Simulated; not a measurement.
Terminations of the (110) surface of germanium, measured from the surface 'H on every dangling bond'. Atoms come from or go to: C: graphite, Cl: ½ Cl2(g), Ge: germanium, H: ½ H2(g), Si: silicon. ΔE is the energy of forming the row's surface from that one (negative: more stable at these reservoirs); the vacuum level's shift is aligned on the shared bottom. No zero-point or thermal terms. These are constructed structures in small cells; real faces may alloy, dewet or reconstruct in larger ones, and not all known structures of the face are among them. Slabs of about 15 Å, Fermi-Dirac smearing of 0.025 eV. Bottom of the slabs: built like the top, H on every dangling bond, free. Relaxed from the named starts with such symmetry as they have (in the rows without caps it keeps the two surface atoms equivalent, so they can't buckle, and a buckled face may lie lower), on meshes of like density; energies extrapolated to zero smearing; spin only where a row says so; no spin-orbit coupling, no U. Brackets mark spin-polarised runs, whose order is one that fits the cell. Where a second, spin-polarised start was run, the lower counts. A dash marks a value that is undefined for that row (no clear gap, or no work function of a gapped slab) or was not read reliably on its mesh.

Calculation: PBE (plane waves to 420 eV, PAW).

| surface | atoms added per 1x1 | ΔE per 1x1 (eV) | shift of the vacuum level (eV) | work function (eV) |
|---|---|---|---|---|
| Si on one of 2 surface atoms, H on every dangling bond | -1 Ge, +1 Si | … | -0.02 | – |
| Si on all atoms bonded under the surface atoms, H on every dangling bond | -2 Ge, +2 Si | 0.10 | 0.02 | – |
| Si on all atoms bonded under the surface atoms, no caps | -2 Ge, -2 H, +2 Si | … | 0.41 | 4.67 |
| CH3 on every dangling bond | +2 C, +4 H | -1.18 | -0.73 | – |
| C on one of 2 surface atoms, Cl on every dangling bond (1 C–Ge bonds formed) | +1 C, +2 Cl, -1 Ge, -2 H | -0.01 | 1.45 | – |
| Si on one of 2 atoms of the third shell, H on every dangling bond | -1 Ge, +1 Si | 0.07 | -0.01 | – |
| no caps [spin, 1.1 μB a cell] | -2 H | … | 0.32 | 4.66 |
| Cl on every dangling bond | +2 Cl, -2 H | … | 1.79 | – |

### Question
Fill in the missing entries.

### Answer

- Si on one of 2 surface atoms, H on every dangling bond, ΔE per 1x1 (eV): -0.09
- Si on all atoms bonded under the surface atoms, no caps, ΔE per 1x1 (eV): 1.52
- no caps [spin, 1.1 μB a cell], ΔE per 1x1 (eV): 1.37
- Cl on every dangling bond, ΔE per 1x1 (eV): -2.51
